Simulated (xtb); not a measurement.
xtb 6.7.1, GFN1-xTB: Mn(acac)2(OH2)2, charge 0, multiplicity 6, 35 atoms. The geometry is a generated start, not checked to be a minimum at this level.

```yaml
method: GFN1-xTB
"--acc": 1 (default)
"--etemp (K)": 300 (default)
detailed input (--input): "none: ANC optimiser, Lindh (1995) Hessian, microcycle=20, maxdispl=1.0, hlow=0.01 (default)"
basis_functions: 110
valence_electrons: 101
```

Charge 0 and multiplicity 6 are set for this test and not shown to be the ground state. GFN-xTB has no spin term: --uhf 5 sets the occupations alone.

The structure is relaxed from this start with --opt LEVEL for the levels crude, sloppy, loose, lax, normal, tight, vtight, extreme, once each. Up to the end of the extreme run atoms move by at most 1.5 Å along an axis.

Task: Choose the cheapest level whose final energy lies within 1 meV of that of extreme.

Result: tight: 97 cycles against 122, ending 0.32 meV above.

```tsv
level	cycles	energy above the extreme run (meV)	gradient norm (eV/Å)
crude	12	43	0.41
sloppy	18	29	0.21
loose	20	26	0.17
lax	24	23	0.055
normal	44	15	0.022
tight	97	0.32	0.0095
vtight	120	under 0.01	0.0034
extreme	122	—	0.0015
```
